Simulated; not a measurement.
Ta (bcc), cell Ta54, with the crystal as the starting point, held near 2 GPa [in the run: it stayed crystalline; mean temperature 292 K (target 300 K)]; MD at a mean temperature of 292 K and a mean pressure of 1.9 GPa, 6.0 ps sampled (in preparation the cell's shape was held), k-points: one point, (1/4, 1/4, 1/4), no spin polarisation or spin-orbit coupling.

Prepared at the same level. The single k-point off the zone centre breaks the cell's symmetry and adds a spurious shear stress. On the run's last frame a denser k-mesh moved the forces by 0.065 eV/Å rms, the static pressure by -0.16 GPa and the free energy by 12 meV/atom, which is about how far such values are converged. Warnings of the run: stress scf threshold loose, symmetry auto disabled.

### Question
Give the coordination of Ta (bonds up to Ta-Ta 4.02 Å); Ta-Ta-Ta angle; volume per atom at the level the program with PBE.

### Answer

The coordination of Ta (bonds up to Ta-Ta 4.02 Å) is 14.00 (14-fold 100 %) and the Ta-Ta-Ta angle comes out as mean 97°, spread 36°, most frequent near 56°. The volume per atom is 18.2 Å³.
